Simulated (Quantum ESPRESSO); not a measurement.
Input and output of a relaxation of the atoms for Mo2N (Imm2, 6 atoms in the cell) (Quantum ESPRESSO).

Level of theory: LDA (PZ), GBRV 1.5 ultrasoft (LDA) pseudopotentials (plane waves; Quantum ESPRESSO).

Input:

```fortran
&CONTROL
    calculation = 'relax',
    outdir = './out',
    pseudo_dir = './',
    verbosity = 'high',
    forc_conv_thr = 7.8e-04,
/
&SYSTEM
    ibrav = 0,
    nat = 6,
    ntyp = 2,
    ecutwfc = 40,
    ecutrho = 320,
    occupations = 'smearing',
    smearing = 'gauss',
    degauss = 0.0073499,
/
&ELECTRONS
    conv_thr = 1.0e-11,
    mixing_beta = 0.5,
/
&IONS
/
ATOMIC_SPECIES
Mo    95.9500  mo_lda_v1.uspp.F.UPF
N     14.0070  n_lda_v1.2.uspp.F.UPF
CELL_PARAMETERS {angstrom}
  -2.134168000     2.134168000     3.987015000
   2.134168000    -2.134168000     3.987015000
   2.134168000     2.134168000    -3.987015000
ATOMIC_POSITIONS {angstrom}
Mo    0.000000000    2.134168000    4.033033127
Mo    0.000000000    0.000000000    1.889526149
Mo    0.000000000    0.000000000    6.084503851
Mo    0.000000000    2.134168000    0.103981351
N     2.134168000    0.000000000    1.993507500
N     0.000000000    0.000000000    3.987015000
K_POINTS {automatic}
5 5 5  0 0 0
```

The program printed (abridged):

```
     Self-consistent Calculation

     iteration #  1     ecut=    40.00 Ry     beta= 0.50

---- Real-time Memory Report at c_bands before calling an iterative solver
           192 MiB given to the printing process from OS
            72 MiB allocation reported by mallinfo(arena+hblkhd)
------------------

     negative rho (up, down):  2.027E-05 0.000E+00

     total energy              =    -598.13213338 Ry
     estimated scf accuracy    <       0.85563370 Ry

     iteration #  2     ecut=    40.00 Ry     beta= 0.50

---- Real-time Memory Report at c_bands before calling an iterative solver
   [... lines left out ...]
           264 MiB given to the printing process from OS
           114 MiB allocation reported by mallinfo(arena+hblkhd)
------------------

     negative rho (up, down):  2.120E-06 0.000E+00

     total energy              =    -598.48256000 Ry
     estimated scf accuracy    <          5.4E-11 Ry

     iteration # 18     ecut=    40.00 Ry     beta= 0.50

---- Real-time Memory Report at c_bands before calling an iterative solver
           264 MiB given to the printing process from OS
           114 MiB allocation reported by mallinfo(arena+hblkhd)
------------------

     negative rho (up, down):  2.120E-06 0.000E+00
     End of self-consistent calculation

     the Fermi energy is    20.7428 ev

!    total energy              =    -598.48256000 Ry
     estimated scf accuracy    <          2.7E-12 Ry
     smearing contrib. (-TS)   =      -0.00197982 Ry
     internal energy E=F+TS    =    -598.48058018 Ry

     convergence has been achieved in  18 iterations

     negative rho (up, down):  2.120E-06 0.000E+00

     Forces acting on atoms (cartesian axes, Ry/au):

     atom    1 type  1   force =     0.00000000    0.00000000   -0.07621296
     atom    2 type  1   force =    -0.00000000    0.00000000    0.01662427
     atom    3 type  1   force =     0.00000000    0.00000000   -0.02091786
     atom    4 type  1   force =     0.00000000    0.00000000    0.00836718
     atom    5 type  2   force =     0.00000000    0.00000000    0.07032668
   [... lines left out ...]
     Total force =     0.107431     Total SCF correction =     0.000003
     the Fermi energy is    20.7315 ev
!    total energy              =    -598.49190339 Ry
     Total force =     0.000783     Total SCF correction =     0.000000
     bfgs converged in  10 scf cycles and   9 bfgs steps
     Final energy             =    -598.4919033937 Ry
   [... lines left out ...]
Mo               0.0000000000        0.0000000000        1.8943443029
Mo              -0.0000000000        0.0000000000        6.0368084202
Mo               0.0000000000        2.1341680000        0.1491622863
N                2.1341680000        0.0000000000        2.0656453465
N               -0.0000000000       -0.0000000000        3.9645135345
End final coordinates

   JOB DONE.
```

The run converged. 

Summary of the result:
```
Quantity                                     Result
------------------------------------  -------------
Free energy E − TS                    -8142.8972 eV
Fermi level (on the code's own zero)       20.73 eV
Largest force (vector length)            0.014 eV/Å
Relaxation steps                                  9
```

The starting cell comes from a database of computed structures (which also holds hypothetical and non-ambient phases and stackings), without a prior relaxation at this level. Its lattice was rescaled by up to half a per cent. For this run, on top of that: one atom moved by 0.15 angstrom, which lowers the symmetry from the crystal's own I4_1/amd to Imm2. Spin polarisation is off. The relaxation keeps the symmetry of its start, so its end need not be a minimum.

Cost on one core of a shared machine: roughly 10 min.
